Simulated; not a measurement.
Defect calculation: Ru vacancy + Ru vacancy in hcp Ru

Computed with PBE, PAW (plane waves to 420 eV). Cell and caveats: 48-site cell; 4×4×4 shifted k-points; start: the Ru site; Ru 2.72 Å away; energies good to tenths of an eV; the relaxation kept the symmetry of the starting site; relaxed from one start, so a lower configuration may exist; flagged in the runs: a host that isn't quite at rest in this cell.

Neighbours after relaxation, in Å: of the emptied site: Ru 2.63, Ru 2.63, Ru 2.63, Ru 2.64, Ru 2.65, Ru 2.65, Ru 2.70, Ru 2.72 (the shell may go on); of the emptied site: Ru 2.63, Ru 2.63, Ru 2.64, Ru 2.64, Ru 2.65, Ru 2.65, Ru 2.70, Ru 2.72 (the shell may go on).

Formation energies E_f are those of the neutral cell. Chemical conditions: host crystal and elements as references (Δμ(Ru) = 0.00 eV; only phases computed here count, gases as isolated molecules at 0 K). Reference phases: Ru: hcp Ru.

```csv
charge,moment (μB),largest move off a lattice site (Å),"E_f, host crystal and elements as references (eV)"
0,not spin-polarised,0.05,5.29
```

Flagged in the runs: a host that isn't quite at rest in this cell.

All states together cost very roughly 30 core-minutes.
